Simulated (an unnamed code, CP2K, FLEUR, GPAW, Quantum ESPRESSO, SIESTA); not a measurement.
One structure in several programs: TiTe2 (P1, 3 atoms in the cell)

Self-consistent single point.

```
CELL_PARAMETERS angstrom
      3.82421     0.00000     0.00000
     -1.91210     3.31186     0.00000
      0.00000     0.00000     6.71825
ATOMIC_POSITIONS crystal
  Ti 0.99591 0.00086 0.99983
  Te 0.66878 0.33080 0.74998
  Te 0.33531 0.66834 0.25019
```

All programs got the same cell, k-point mesh and kind of occupations (in the unnamed code's words: kpoints.mp_grid.grid = 6 6 3; scf.occupations.method = gaussian; scf.occupations.width = 0.136 eV); potentials, basis and cutoffs are each program's usual ones.

```csv
code,model,pressure (GPa),largest force (eV/Å),k-points,cutoff
SIESTA,"GGA PBE, numerical atomic orbitals TZP, PseudoDojo PBE standard norm-conserving potentials (rewritten from UPF to PSML)",0.10,0.270,60,grid 350 Ry
unnamed code,"PBE, default PAW files",0.00,0.181,56,420 eV
GPAW,"PBE, GPAW PAW datasets PBE (gpaw-data 1.0.1)",-0.16,0.171,56,800 eV
FLEUR,"PBE, all-electron FLAPW (FLEUR), scalar-relativistic valence",–,0.195,56,Kmax 4.3 1/bohr
Quantum ESPRESSO,"PBE, GBRV 1.5 ultrasoft (PBE) pseudopotentials",0.08,0.197,56,50 Ry
CP2K,"PBE, GPW, DZVP-MOLOPT-SR-GTH basis, GTH-PBE potentials (GTH_POTENTIALS)",0.78,0.242,56,grid 600 Ry
```

Size of the force on each atom (eV/Å): Sizes of forces hide their directions.

```
code                Ti1    Te2    Te3
----------------  -----  -----  -----
SIESTA            0.130  0.270  0.232
unnamed           0.137  0.181  0.142
GPAW              0.135  0.171  0.131
FLEUR             0.140  0.195  0.156
Quantum ESPRESSO  0.139  0.197  0.158
CP2K              0.141  0.242  0.206
```

A dash marks a value that a program does not give, or that is left out as unsure.

The spread over the programs that give each value: pressure within 0.94 GPa; largest force within 0.099 eV/Å.

The starting cell comes from a database of computed structures (which also holds hypothetical and non-ambient phases and stackings), without a prior relaxation at this level. Its atoms were displaced at random from the sites of space group no. 164. On the unnamed code's run: Spin-orbit coupling is off. Spin polarisation is off, so a magnetic state, if there is one, cannot be reached.

Problem. Why do the programs differ, and what cannot be compared?

Solution. Differences of this kind can come from the potentials, where these differ, and from what each basis and cutoff leave unconverged. The valence holds different numbers of electrons (SIESTA 44, the unnamed code 44, GPAW 24, FLEUR 44, Quantum ESPRESSO 24, CP2K 24). The zero of total energies and Fermi levels follows the potentials and each program's conventions, so they are not compared here. SIESTA and CP2K use small atom-centred bases, whose incompleteness enters pressures, forces and empty levels differently from a plane-wave cutoff. FLEUR treats all electrons, but the usual bases taken here (sphere radii, linearisation, local orbitals, empty states) were not tested for convergence, so the values are no reference for the others. The unnamed code's pressure is given at a fixed set of plane waves, as the other plane-wave codes print theirs. The programs reduce the same mesh by symmetry to different extents, which changes the work and not the result. In the force vectors, SIESTA (by 0.099) lies more than 0.08 eV/Å from the median of the plane-wave programs.

Left out of this page: ABINIT (stopped by limits of time or memory); Elk (not drawn, or without a comparable value).

Keys are those of the unnamed code.
